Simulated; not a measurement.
Start of a relaxation of AlN-ML on MoS2 (MoS2 trigonal-prismatic (1H); AlN-ML a predicted or substrate-bound sheet, here free; layers strained to one cell):

```xyz
5
Lattice="3.1540 0.0000 0.0000 -1.5770 2.7314 0.0000 0.0000 0.0000 24.4700" Properties=species:S:1:pos:R:3 pbc="T T T"
S      1.5770     0.9105     9.0000
Mo     0.0000     1.8210    10.5600
S      1.5770     0.9105    12.1200
Al     0.0000     0.0000    15.4700
N      1.5770     0.9105    15.4700
```

These are PBE (plane waves to 420 eV, PAW) values and carry that method's errors. Spin–orbit coupling is left out; the runs are not spin-polarised. Its k-point mesh 12×12×1, Fermi–Dirac width 0.01 eV. A dipole correction is on.

Without a dispersion term the force test is met over a range of spacings. Held fixed: the whole cell; free forces relaxed under 0.012 eV/Å.

Q: What does it relax into, and how much energy is released?

A: The energy falls by 0.063 eV, and the end has space group P3m1, which the start had and the run cannot lower; the largest move of an atom within the cell is 0.655 Å (N5).

```xyz
5
Lattice="3.1540 0.0000 0.0000 -1.5770 2.7314 0.0000 0.0000 0.0000 24.4700" Properties=species:S:1:pos:R:3 pbc="T T T"
S      1.5770     0.9105     8.5511
Mo     0.0000     1.8210    10.1241
S      1.5770     0.9105    11.6974
Al     0.0000     0.0000    16.1229
N      1.5770     0.9105    16.1246
```
